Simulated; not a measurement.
## Response to strain in Si

Start from Si in the diamond structure (space group Fd-3m, No. 227; a = 5.444 Å). Axes: x, y, z lie along the cube axes.

Strains are applied to the cell and any free atomic positions relax; under biaxial strain the out-of-plane vector relaxes too.

Level of theory: r2SCAN, spin-orbit coupling left out.

Candidates:
(a) biaxial strain +2.50 %, plane normal [001], relaxed out of plane
(b) biaxial strain +2.00 %, plane normal [001], relaxed out of plane
(c) biaxial strain +0.50 %, plane normal [001], relaxed out of plane
(d) biaxial strain +1.50 %, plane normal [001], relaxed out of plane

Problem. Order them by out-of-plane strain, lowest first.

Solution. (a) biaxial strain +2.50 %, plane normal [001], relaxed out of plane (-1.85 %), (b) biaxial strain +2.00 %, plane normal [001], relaxed out of plane (-1.48 %), (d) biaxial strain +1.50 %, plane normal [001], relaxed out of plane (-1.11 %), (c) biaxial strain +0.50 %, plane normal [001], relaxed out of plane (-0.37 %)

Stability against distortions was not tested.
